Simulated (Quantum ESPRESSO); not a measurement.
## Quantum ESPRESSO run on K2MnS2 (Ibam, 10 atoms in the cell): self-consistent single point

Level of theory: PBEsol, GBRV 1.5 ultrasoft (PBESOL) pseudopotentials (plane waves; Quantum ESPRESSO).

The input file:

```fortran
&CONTROL
  calculation = 'scf',
  prefix = 'scf',
  outdir = './work',
  pseudo_dir = './',
  tprnfor = .true.,
  tstress = .true.,
/
&SYSTEM
  ibrav = 0,
  nat = 10,
  ntyp = 3,
  ecutwfc = 50,
  ecutrho = 400,
  occupations = 'smearing',
  smearing = 'fd',
  degauss = 0.0036749,
  nspin = 2,
  starting_magnetization(1) = 0.267,
/
&ELECTRONS
  conv_thr = 1e-10,
  mixing_beta = 0.3,
/
ATOMIC_SPECIES
Mn    54.9380  mn_pbesol_v1.5.uspp.F.UPF
S     32.0600  s_pbesol_v1.4.uspp.F.UPF
K     39.0983  k_pbesol_v1.4.uspp.F.UPF
ATOMIC_POSITIONS {crystal}
Mn    0.25000000    0.25000000    0.00000000
Mn    0.75000000    0.75000000    0.00000000
S     0.89650000    0.19530000    0.09180000
S     0.10350000    0.80470000    0.90820000
S     0.60350000    0.69530000    0.29880000
S     0.39650000    0.30470000    0.70120000
K     0.14780000    0.34500000    0.49280000
K     0.85220000    0.65500000    0.50720000
K     0.35220000    0.84500000    0.19720000
K     0.64780000    0.15500000    0.80280000
K_POINTS {automatic}
4 4 4  0 0 0
CELL_PARAMETERS {angstrom}
  -3.46600000     6.31800000     3.08950000
   3.46600000    -6.31800000     3.08950000
   3.46600000     6.31800000    -3.08950000
```

Output (repeated stretches shortened):

```
     Message from routine setup:
     using ibrav=0 with symmetry is DISCOURAGED, use correct ibrav instead
     G-vector sticks info
     --------------------
     sticks:   dense  smooth     PW     G-vecs:    dense   smooth      PW
     Sum        5071    2531    779               246765    87227   14903

     bravais-lattice index     =            0
     lattice parameter (alat)  =      14.8166  a.u.
     unit-cell volume          =    1826.2195 (a.u.)^3
     number of atoms/cell      =           10
     number of atomic types    =            3
     number of electrons       =        90.00
     number of Kohn-Sham states=           54
     kinetic-energy cutoff     =      50.0000  Ry
     charge density cutoff     =     400.0000  Ry
     scf convergence threshold =      1.0E-10
     mixing beta               =       0.3000
     number of iterations used =            8  plain     mixing
     Exchange-correlation= SLA  PW   PSX  PSC
                           (   1   4  10   8   0   0   0)

     crystal axes: (cart. coord. in units of alat)
               a(1) = (  -0.442057   0.805804   0.394038 )
               a(2) = (   0.442057  -0.805804   0.394038 )
               a(3) = (   0.442057   0.805804  -0.394038 )

     reciprocal axes: (cart. coord. in units 2 pi/alat)
               b(1) = (  0.000000  0.620498  1.268914 )
               b(2) = (  1.131076  0.000000  1.268914 )
               b(3) = (  1.131076  0.620498  0.000000 )

     ./mn_pbesol_v1.5.uspp.F.UPF
     Pseudo is Ultrasoft + core correction, Zval = 15.0
     Using radial grid of  859 points,  6 beta functions with:
     Q(r) pseudized with  8 coefficients,  rinner =    0.950   0.950   0.950
                                                       0.950   0.950

     ./s_pbesol_v1.4.uspp.F.UPF
     Pseudo is Ultrasoft + core correction, Zval =  6.0
     Using radial grid of  907 points,  6 beta functions with:
   [... lines left out ...]
         3        S      tau(   3) = (  -0.2693895   0.6390024   0.3940378  )
         4        S      tau(   4) = (   0.7114465   0.1668014   0.0000000  )
         5        S      tau(   5) = (   0.1726675   0.1668014   0.3940378  )
         6        S      tau(   6) = (   0.2693895   0.6390024   0.0000000  )
         7        K      tau(   7) = (   0.3050193   0.2381956  -0.0000000  )
         8        K      tau(   8) = (   0.1370377   0.5676082   0.3940378  )
         9        K      tau(   9) = (   0.3050193  -0.2381956   0.3940378  )
        10        K      tau(  10) = (   0.1370377   1.0439994   0.0000000  )

     number of k points=    18  Fermi-Dirac smearing, width (Ry)=  0.0037
                       cart. coord. in units 2pi/alat
        k(    1) = (   0.0000000   0.0000000   0.0000000), wk =   0.0156250
        k(    2) = (   0.2827690   0.1551246   0.0000000), wk =   0.0625000
        k(    3) = (  -0.5655379  -0.3102492   0.0000000), wk =   0.0312500
   [... 15 lines left out ...]

     Dense  grid:   246765 G-vectors     FFT dimensions: (  96,  96,  96)

     Smooth grid:    87227 G-vectors     FFT dimensions: (  72,  72,  72)

     Initial potential from superposition of free atoms

     starting charge      86.9850, renormalised to      90.0000
     Self-consistent Calculation

     iteration #  1     ecut=    50.00 Ry     beta= 0.30
     Davidson diagonalization with overlap
     ethr =  1.00E-02,  avg # of iterations =  4.6

     total energy              =    -744.64056895 Ry
     estimated scf accuracy    <       5.85923886 Ry

     total magnetization       =     7.35 Bohr mag/cell
     absolute magnetization    =     7.54 Bohr mag/cell

     iteration #  2     ecut=    50.00 Ry     beta= 0.30
     Davidson diagonalization with overlap
     ethr =  6.51E-03,  avg # of iterations =  4.6

     total energy              =    -744.80900901 Ry
     estimated scf accuracy    <      12.53568393 Ry

     total magnetization       =     4.74 Bohr mag/cell
     absolute magnetization    =     4.78 Bohr mag/cell

     iteration #  3     ecut=    50.00 Ry     beta= 0.30
     Davidson diagonalization with overlap
     ethr =  6.51E-03,  avg # of iterations =  2.0

     total energy              =    -746.52734932 Ry
     estimated scf accuracy    <       0.33314591 Ry

   [... lines left out ...]

     total energy              =    -746.58108981 Ry
     estimated scf accuracy    <          1.6E-10 Ry

     total magnetization       =    10.00 Bohr mag/cell
     absolute magnetization    =    10.03 Bohr mag/cell

     iteration # 20     ecut=    50.00 Ry     beta= 0.30
     Davidson diagonalization with overlap
     ethr =  1.77E-13,  avg # of iterations =  2.3

     negative rho (up, down):  0.000E+00 3.241E-04

     Magnetic moment per site  (integrated on atomic sphere of radius R)
     atom   1 (R=0.128)  charge= 12.9969  magn=  4.0475
     atom   2 (R=0.128)  charge= 12.9969  magn=  4.0475
     atom   3 (R=0.128)  charge=  4.1682  magn=  0.1026
     atom   4 (R=0.128)  charge=  4.1682  magn=  0.1026
     atom   5 (R=0.128)  charge=  4.1682  magn=  0.1026
     atom   6 (R=0.128)  charge=  4.1682  magn=  0.1026
     atom   7 (R=0.166)  charge=  7.8820  magn=  0.0192
     atom   8 (R=0.166)  charge=  7.8820  magn=  0.0192
     atom   9 (R=0.166)  charge=  7.8820  magn=  0.0192
     atom  10 (R=0.166)  charge=  7.8820  magn=  0.0192
     End of self-consistent calculation

 ------ SPIN UP ------------

          k = 0.0000 0.0000 0.0000 ( 10921 PWs)   bands (ev):

   -75.6191 -75.6163 -44.5031 -44.4993 -44.4975 -44.4937 -44.4777 -44.4382
   -24.9297 -24.9155 -24.9002 -24.8975  -8.6498  -8.6059  -8.5904  -8.5750
    -8.5695  -8.5603  -8.5431  -8.4813  -8.4652  -8.4448  -8.4122  -8.4108
    -7.0708  -6.5107  -6.4500  -6.4068   0.5576   1.1257   1.5924   1.6461
     1.7640   1.8329   1.9666   2.0887   2.0979   2.7365   2.8909   2.9433
     3.0175   3.0362   3.6355   3.8927   3.9402   3.9959   4.2986   5.1384
     5.2700   5.3270   6.7446   8.7408   8.9205   9.6952

          k = 0.2828 0.1551 0.0000 ( 10884 PWs)   bands (ev):

   -75.6191 -75.6163 -44.5031 -44.4993 -44.4975 -44.4937 -44.4776 -44.4382
   -24.9278 -24.9176 -24.8997 -24.8977  -8.6458  -8.6322  -8.6111  -8.6040
    -8.5768  -8.5411  -8.5229  -8.4819  -8.4573  -8.4515  -8.4197  -8.4175
    -6.9615  -6.5007  -6.4524  -6.4349   0.5612   1.1241   1.5148   1.5991
     1.7672   1.8135   1.9286   2.0879   2.1002   2.7219   2.8174   2.9443
     3.0235   3.0432   3.7102   3.8859   3.9444   3.9955   4.3379   4.9183
     5.2232   5.2338   7.4625   8.8781   9.0789   9.4157

   [... 16 blocks of this kind left out ...]

 ------ SPIN DOWN ----------

          k = 0.0000 0.0000 0.0000 ( 10921 PWs)   bands (ev):

   -70.9139 -70.9105 -39.9053 -39.8930 -39.8899 -39.8877 -39.8848 -39.8554
   -24.9168 -24.9029 -24.8876 -24.8849  -8.6326  -8.5889  -8.5701  -8.5462
    -8.5458  -8.5428  -8.5200  -8.4615  -8.4498  -8.4277  -8.3979  -8.3964
    -6.8422  -6.3180  -6.2659  -6.2226   1.3681   1.8017   2.3596   2.8121
     2.8246   2.8507   2.8652   2.9299   3.0231   3.1356   3.1963   3.8031
     6.3258   6.5107   6.6659   7.0625   7.2116   7.2702   7.4085   7.4630
     7.6178   8.0431   8.1046   9.2269   9.2734   9.7669

          k = 0.2828 0.1551 0.0000 ( 10884 PWs)   bands (ev):

   -70.9139 -70.9105 -39.9052 -39.8930 -39.8899 -39.8877 -39.8848 -39.8554
   -24.9150 -24.9049 -24.8871 -24.8851  -8.6285  -8.5983  -8.5945  -8.5796
    -8.5541  -8.5203  -8.5029  -8.4622  -8.4418  -8.4341  -8.4043  -8.4030
   [... lines left out ...]
     the Fermi energy is     5.7430 ev
!    total energy              =    -746.58108981 Ry
     total magnetization       =    10.00 Bohr mag/cell
   [... lines left out ...]
     absolute magnetization    =    10.03 Bohr mag/cell

     convergence has been achieved in  20 iterations

     negative rho (up, down):  0.000E+00 3.241E-04

     Forces acting on atoms (cartesian axes, Ry/au):

     atom    1 type  1   force =    -0.00000000   -0.00000000    0.00000000
     atom    2 type  1   force =     0.00000000    0.00000000    0.00000000
     atom    3 type  2   force =    -0.00734019    0.00836440    0.00000000
     atom    4 type  2   force =     0.00734019   -0.00836440   -0.00000000
     atom    5 type  2   force =    -0.00734019   -0.00836440    0.00000000
     atom    6 type  2   force =     0.00734019    0.00836440    0.00000000
     atom    7 type  3   force =    -0.00220190   -0.00191634    0.00000000
     atom    8 type  3   force =     0.00220190    0.00191634    0.00000000
     atom    9 type  3   force =    -0.00220190    0.00191634    0.00000000
     atom   10 type  3   force =     0.00220190   -0.00191634    0.00000000

     Total force =     0.023010     Total SCF correction =     0.000015

     negative rho (up, down):  0.000E+00 3.241E-04
          total   stress  (Ry/bohr**3)                   (kbar)     P=      -12.46
  -0.00008845   0.00000000   0.00000000          -13.01        0.00        0.00
   0.00000000  -0.00009222   0.00000000            0.00      -13.57        0.00
   0.00000000   0.00000000  -0.00007342            0.00        0.00      -10.80

   JOB DONE.
```

The run converged in 20 iterations.

The starting cell comes from a database of published, mostly measured structures (it also holds non-ambient and calculated ones), without a prior relaxation at this level. The magnetic order is ferromagnetic, as set by the typed start (both Mn moments parallel). Antiferromagnetic order along the Mn chains, which is expected to lie lower for Mn(II) bridged by sulfur, was not tried, so the energy and bands are not those of the ground state's order.

Cost on one core of a shared machine: roughly 40 min.
